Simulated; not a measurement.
Worked calculations on one periodic cell of amorphous Si60C60: Si60C60, 120 atoms, volume 1453.6 Å³, made by a melt-quench on the CHGNet potential and relaxed with DFT. It is a model cell: composition and starting density were chosen by hand, and all elements were melted together. Computed with PBE, scalar-relativistic without spin-orbit coupling (plane waves to 420 eV, PAW). Sampling: a 2×2×2 Γ-centred mesh; Fermi-Dirac width 0.05 eV; no spin polarisation. Its volume was relaxed, its shape was free, and it stands at a mean pressure of -0.1 GPa with stress components up to 0.1 GPa; the relaxation ran on one k-point at (1/4, 1/4, 1/4). Its density went from a set 2.83 to 2.75 g/cm³. The cell is small and was quenched far faster than a real film, so it is one sample of the glass.

Total energies at the same level (extrapolated to zero smearing): the glass cell -53150.029 eV at -0.1 GPa; 6H silicon carbide, relaxed, -5322.9696 eV for 12 atoms.

Question: How much energy would crystallisation to that phase release at 0 K?

Answer: Per atom: -53150.029/120 − (-5322.9696/12) = -442.9169 − (-443.5808) = +0.6639 eV. A formula unit has 2 atoms, so this is 2 × 0.6639 = 1.328 eV, or 128 kJ/mol (1 eV = 96.485 kJ/mol). Read it as an upper bound for a slowly cooled glass; no measured value is set beside it.
